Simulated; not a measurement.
PBE-D3(BJ) against PBEsol-D3(BJ): hypothetical P6_3/mmc SnSe2, two layers a cell, second shifted by a/√3 one way, start P-6m2

Consider SnSe2 in the 2H-MoS2 type structure (space group P6_3/mmc, No. 194; a = 3.8335 Å, c = 11.5066 Å; a hypothetical phase, not in the database extracts checked; layered, stacked along the Cartesian z axis).

(Cell as relaxed with PBE-D3(BJ).)

Levels (PAW): PBE-D3(BJ) (420 eV, no spin-orbit coupling); PBEsol-D3(BJ) (420 eV, without spin-orbit coupling).

Each level relaxes its own structure.

```
base                 PBE-D3(BJ)  PBEsol-D3(BJ)
-------------------  ----------  -------------
volume per atom        24.41 Å³       23.16 Å³
lattice parameter a     3.833 Å        3.770 Å
band gap                   zero           zero
```

It is then changed as follows: the layers are restacked (two layers a cell, second shifted by a/√3 one way, start P-6m2; a/√3 is a third of the long diagonal of a hexagonal layer's cell, and shifts in brackets are in units of the in-plane vectors) and relaxed.

```json
[
 {"quantity": "energy relative to the base (σ→0) (to 0.01 eV only: unlike meshes or grids)", "PBE-D3(BJ)": "0.00 eV/atom", "PBEsol-D3(BJ)": "___"},
 {"quantity": "shortest interatomic distance", "PBE-D3(BJ)": "2.810 Å", "PBEsol-D3(BJ)": "___"}
]
```

Question: Predict the PBEsol-D3(BJ) column.

Answer: 
- energy relative to the base (σ→0) (to 0.01 eV only: unlike meshes or grids), PBEsol-D3(BJ): 0.00 eV/atom
- shortest interatomic distance, PBEsol-D3(BJ): 2.775 Å

PBE-D3(BJ)'s shortest interatomic distance lies 0.035 Å above PBEsol-D3(BJ)'s (1.3 %); the two agree on the energy relative to the base. Neither level is exact; PBEsol-D3(BJ) is the comparison here, not a measurement.

No phonon test of stability was made. The final runs are not spin-polarised.
